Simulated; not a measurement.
Start of a relaxation of PtTe2 on InS (PtTe2 octahedral (1T); with S of the lower layer towards Te of the upper; InS a predicted or substrate-bound sheet, here free; layers strained to one cell):

```yaml
crystal:
  lattice:
    - [3.87341, 0.00000, 0.00000]
    - [-1.93670, 3.35447, 0.00000]
    - [0.00000, 0.00000, 29.08000]
  atoms:
    - { symbol: S, position: [0.66667, 0.33333, 0.30949] }
    - { symbol: In, position: [0.33333, 0.66667, 0.35041] }
    - { symbol: In, position: [0.33333, 0.66667, 0.44739] }
    - { symbol: S, position: [0.66667, 0.33333, 0.48831] }
    - { symbol: Te, position: [0.33333, 0.66667, 0.59491] }
    - { symbol: Pt, position: [0.00000, 0.00000, 0.64271] }
    - { symbol: Te, position: [0.66667, 0.33333, 0.69051] }
```

The numbers are results of PBE (plane waves to 420 eV, PAW), not measurements. Spin–orbit coupling is left out. Its k-point mesh 12×12×1, Fermi–Dirac width 0.05 eV. A dipole correction is on.

Without a dispersion term the force test is met over a range of spacings. Held fixed: the whole cell; free forces relaxed under 0.012 eV/Å.

Q: What does it relax into, and how much energy is released?

A: The energy falls by 0.120 eV, and the end has space group P3m1, which the start had and the run cannot lower; the largest move of an atom within the cell is 0.755 Å (Te7).

```yaml
crystal:
  lattice:
    - [3.87341, 0.00000, 0.00000]
    - [-1.93670, 3.35447, 0.00000]
    - [0.00000, 0.00000, 29.08000]
  atoms:
    - { symbol: S, position: [0.66667, 0.33333, 0.29159] }
    - { symbol: In, position: [0.33333, 0.66667, 0.33295] }
    - { symbol: In, position: [0.33333, 0.66667, 0.43010] }
    - { symbol: S, position: [0.66667, 0.33333, 0.47161] }
    - { symbol: Te, position: [0.33333, 0.66667, 0.61518] }
    - { symbol: Pt, position: [0.00000, 0.00000, 0.66582] }
    - { symbol: Te, position: [0.66667, 0.33333, 0.71648] }
```
